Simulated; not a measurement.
Start of a relaxation of bcc V (0 0 1) on rock-salt MgO (0 0 1) (film strained to the substrate, started from cuts of the bulks and a machine-learned relaxation; slabs Mg8O8 and V8, which can lie off the formulas), prepared with a machine-learned potential:

```xyz
24
Lattice="3.0078 0.0000 0.0041 0.0000 3.0078 0.0521 0.0412 -0.7268 30.5315" Properties=species:S:1:pos:R:3 pbc="T T T"
Mg     0.1430     0.1313     3.4244
Mg     1.6647     1.6621     1.2498
Mg     0.1290     0.0854     7.6793
Mg     1.6354     1.6095     5.5693
Mg     0.1331     0.0358    11.9550
Mg     1.6341     1.5674     9.8462
Mg     0.1465    -0.0579    16.2500
Mg     1.6399     1.4990    14.0905
O      1.6467     1.6350     3.4827
O      0.1598     0.1560     1.3407
O      1.6327     1.5894     7.7119
O      0.1323     0.1062     5.5619
O      1.6369     1.5387    11.9664
O      0.1297     0.0621     9.8224
O      1.6503     1.4479    16.1679
O      0.1354    -0.0044    14.0403
V      0.2425     2.7460    20.3123
V      1.7075     1.3504    18.8221
V      0.3051     2.5737    23.2838
V      1.7844     1.1427    21.7741
V      0.3221    -0.5190    26.2088
V      1.8268     1.0185    24.7495
V      0.2640    -0.5722    29.1785
V      1.8024     0.9568    27.7263
```

Computed with PBE (plane waves to 420 eV, PAW). Spin–orbit coupling is left out; the runs are not spin-polarised. Its k-point mesh 10×10×1, Fermi–Dirac width 0.05 eV.

Held fixed: cell quantities a, b, gamma; free forces relaxed under 0.04 eV/Å.

What does it relax into, and how much energy is released?

The energy falls by 1.087 eV, and the end has space group P1.

```xyz
24
Lattice="3.0078 0.0001 0.0003 0.0000 3.0076 0.0613 0.0041 -0.6106 29.2235" Properties=species:S:1:pos:R:3 pbc="T T T"
Mg     0.1651     0.1688     3.0452
Mg     1.6709     1.7156     0.9074
Mg     0.1633     0.0841     7.2974
Mg     1.6679     1.6303     5.1985
Mg     0.1631    -0.0018    11.5553
Mg     1.6669     1.5454     9.4564
Mg     0.1651    -0.0917    15.8469
Mg     1.6675     1.4582    13.7087
O      1.6693     1.6727     3.0676
O      0.1668     0.2105     0.9342
O      1.6672     1.5879     7.3283
O      0.1642     0.1265     5.1706
O      1.6670     1.5018    11.5842
O      0.1630     0.0413     9.4266
O      1.6687     1.4136    15.8209
O      0.1638    -0.0461    13.6870
V      0.1740     2.8395    19.2315
V      1.6715     1.3680    17.9347
V      0.1871     2.7632    22.3092
V      1.6852     1.2968    20.7564
V      0.1812    -0.3042    25.2209
V      1.6904     1.2287    23.7295
V      0.1724    -0.3577    28.0428
V      1.6800     1.1705    26.8075
```
